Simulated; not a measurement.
## Sr: response to strain

Base system: Sr in the fcc (Cu type) structure (space group Fm-3m, No. 225; a = 5.923 Å). Axes: x, y, z lie along the cube axes.

Strains are applied to the cell and any free atomic positions relax.

Calculations: PBEsol, PAW, 420 eV (no spin-orbit coupling).

Notes on the quantities. pressure: mean of the normal stresses, compression positive; energy relative to the base: free energy F.

```tsv
case	volume per atom	pressure	energy relative to the base
base	51.93 Å³	0.0 GPa	0 meV/atom
uniaxial strain ε_zz = −3.00 %	50.38 Å³	0.4 GPa	+2.3 meV/atom
uniaxial strain ε_zz = −2.50 %	50.64 Å³	0.3 GPa	+1.6 meV/atom
uniaxial strain ε_zz = −2.00 %	50.90 Å³	0.3 GPa	+1.0 meV/atom
uniaxial strain ε_zz = −1.50 %	51.16 Å³	0.2 GPa	+0.6 meV/atom
uniaxial strain ε_zz = −1.00 %	51.42 Å³	0.1 GPa	+0.3 meV/atom
uniaxial strain ε_zz = +0.50 %	52.19 Å³	-0.1 GPa	+0.1 meV/atom
uniaxial strain ε_zz = +1.00 %	52.45 Å³	-0.1 GPa	+0.3 meV/atom
uniaxial strain ε_zz = +1.50 %	52.71 Å³	-0.2 GPa	+0.6 meV/atom
uniaxial strain ε_zz = +3.00 %	53.49 Å³	-0.3 GPa	+2.3 meV/atom
```

Stability against distortions was not tested.
